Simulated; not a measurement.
Take Pd in the fcc (Cu type) structure (space group Fm-3m, No. 225; relaxed with 0.1 eV smearing) as the base.

```
Pd
1.0
    0.00000     1.97275     1.97275
    1.97275     0.00000     1.97275
    1.97275     1.97275     0.00000
Pd
1
Direct
  0.00000   0.00000   0.00000
```

Cartesian axes are those of the cell as printed.

Calculations: Kohn–Sham DFT with the PBE functional, run with PAW and 420 eV plane waves, scalar-relativistic without spin-orbit coupling.

It is then changed as follows: uniaxial strain ε_zz = −2.50 %, all other strain components held at zero; the atoms relax in the strained cell.

Question: Predict the stress tensor and what it implies for the stiffness.

Answer: Stress of the strained cell less that of the base (GPa, compression positive):
```
    4.1     0.0     0.0
    0.0     4.1     0.0
    0.0     0.0     5.5
```

Then −Δσ_ii/ε with ε = -0.0250 gives secant stiffness values (nonlinear terms included at this strain): C33 ≈ 218 GPa, C13 ≈ 164 GPa and C23 ≈ 164 GPa.

As a check, the harmonic strain energy −½ V₀ Δσ:ε is 6.5 meV/atom; the computed energy rise is 6.4 meV/atom.

Stability against distortions was not tested. All final runs are without spin polarisation.
